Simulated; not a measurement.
Results of r²SCAN (plane waves, PAW) for CrOCl (Pmmn, No. 59, 6 atoms in the cell; start mp-22946).

Settings: plane-wave cutoff 560 eV, 10×10×6 k mesh (along the axes of the cell as run), Fermi–Dirac smearing 0.01 eV, ferromagnetic order (6 μB per cell), scalar-relativistic PAW data made under PBE.

Cell (relaxed with PBE-D3(BJ)):

Space group Pmmn, origin choice 1 (No. 59); a = 3.190 Å, b = 3.858 Å, c = 7.787 Å, α = 90.00°, β = 90.00°, γ = 90.00°

```
atom  site  symmetry       x       y       z
----  ----  --------  ------  ------  ------
Cr      2a       mm2  0.0000  0.0000  0.1092
Cl      2b       mm2  0.5000  0.0000  0.3261
O       2b       mm2  0.0000  0.5000  0.0531
```

### Question
Give the computed band gap, smallest direct gap on the k points sampled and Γ–Γ gap.

### Answer

band gap: 1.52 eV (indirect)
smallest direct gap on the k points sampled: 1.69 eV
Γ–Γ gap: 1.88 eV

Note: the magnetic order was assumed, not searched for or taken from measurement; cell and atoms aren't relaxed at this level (largest force component 0.19 eV/Å); the spacing of the layers comes from the PBE-D3(BJ) relaxation, which includes dispersion.

The computed numbers hold no vibrational or temperature effects.

Cost on a shared machine: around 7 core-minutes (rough).

A start named mp-… is a Materials Project structure, which need not be a measured phase.
